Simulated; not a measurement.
# By hand: formation energy of the neutral Mo_V in VO2 (rutile, P4₂/mnm)

This concerns the formation energy of the neutral Mo_V in VO2 (rutile, P4₂/mnm). Reaction: 24 VO2 (rutile) + Mo (bcc) → cell A + V (bcc).

A: a supercell of 72 sites of VO2 (rutile, P4₂/mnm) with Mo on a V site (6 O at 1.93–1.96 Å); partly filled levels (a metallic host or states in the gap) with PBE; an odd number of electrons; spin state with PBE: parallel moments, net moment 24.8 μB a cell.

The program with PAW potentials; structures come from PBE relaxations, nuclei static, no net charge. The program runs with its PAW set soft_1. Other levels take these structures. The lattices are those relaxed with PBE, so at other levels the solids can be strained, which adds to the spread. Larger cells are relaxed from a start prepared with the learned potential CHGNet, on a coarser mesh till forces fall under 0.03 eV/Å, which some starts already meet. A dispersion term (D3(BJ), or D4 for r2SCAN) was computed beside these levels and is taken off wherever the name lacks it. Space groups of crystals are read within 0.01 Å. The d electrons get no Hubbard U. No search over spin orders was made beyond those shown. Mesh and cell size may move defect energies by 0.1 eV or more. The value holds for the reservoirs listed; other chemical potentials shift it. The VO2 host was run with parallel moments too, whereas real rutile VO2 is a paramagnetic metal; another order may lie lower. Cell A has symmetry Cmmm within 0.02 Å and got no random move, so less symmetric positions, which may lie lower, weren't tried.

Total energies of the cells in eV, at zero smearing width. They compare only within one column; the weights balance every element.

| cell | atoms | weight | r2SCAN | PBE+D3(BJ) |
|---|---|---|---|---|
| A: VO2:Mo_V | 72 | +1 | -99414.50354 | -99244.75711 |
| V (bcc) | 1 | +1 | -2917.04848 | -2913.09196 |
| VO2 (rutile) | 72 | −1 | -97365.11470 | -97202.42873 |
| Mo (bcc) | 1 | −1 | -4967.62482 | -4956.76293 |

r2SCAN: (-99414.50354) + (-2917.04848) − (-97365.11470) − (-4967.62482) = 1.187 eV.

PBE+D3(BJ): (-99244.75711) + (-2913.09196) − (-97202.42873) − (-4956.76293) = 1.343 eV.

What follows from the r2SCAN value: With the reservoirs of the reaction as written, and without entropy terms or charged states, the share of sites that hold the defect would formally be exp(−1.19 eV/k_BT) = 1.0×10^-6 at 1000 K. No real equilibrium has these reservoirs: VO2 reacts with V metal to lower oxides such as V2O3, so the share in a real sample is set by other chemical potentials.
